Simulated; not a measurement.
The slab is alpha-Al2O3(0001), fully hydroxylated, (sqrt3 x sqrt3)R30 cell, 3 oxygen layers, lowest OH layer fixed; cell 8.3 x 8.3 Å at 120°; about 4 Å thick over its heavy atoms, 18 atoms held. Method: PBE-D3(BJ) (plane waves to 420 eV, PAW). Sampling: 1x1x1 k points. The slab states were run without spin polarisation. Results hold for this slab, coverage and mesh. No zero-point or entropy terms are included. Relaxed states are local minima reached from one prepared geometry each.

One B2H6 a cell is brought to alpha-Al2O3(0001). Relaxed result near the molecule:

| atom | x (Å) | y (Å) | z (Å) |
|---|---|---|---|
| O(1) | -1.696 | 2.816 | 6.195 |
| O(3) | -3.911 | 4.170 | 6.163 |
| O(5) | -1.560 | 0.071 | 6.208 |
| O(7) | -4.012 | 1.302 | 6.180 |
| Al(9) | -2.425 | 1.402 | 5.289 |
| H(49) | -0.717 | 2.788 | 6.218 |
| H(51) | -3.591 | 4.361 | 7.055 |
| H(52) | -5.903 | 0.210 | 7.030 |
| H(53) | -1.321 | 0.438 | 7.071 |
| H(54) | -1.471 | 4.818 | 7.000 |
| H(55) | -4.482 | 2.159 | 6.193 |
| H(56) | -7.074 | 2.847 | 7.028 |
| B(a0) | -2.431 | 2.775 | 9.080 |
| B(a1) | -3.770 | 1.665 | 9.139 |
| H(a2) | -3.149 | 2.343 | 10.102 |
| H(a3) | -3.045 | 2.109 | 8.127 |
| H(a4) | -1.310 | 2.371 | 9.201 |
| H(a5) | -2.644 | 3.952 | 8.950 |
| H(a6) | -3.555 | 0.498 | 9.295 |
| H(a7) | -4.886 | 2.091 | 9.043 |

**Question.** What is the adsorption energy against the free B2H6 and the slab before, and how much of it is dispersion?

**Answer.** -0.45 eV (negative: bound); the D3 term gives -0.34 eV of it. Its closest contact to the surface is H(a5) to H(51) at 2.16 Å.
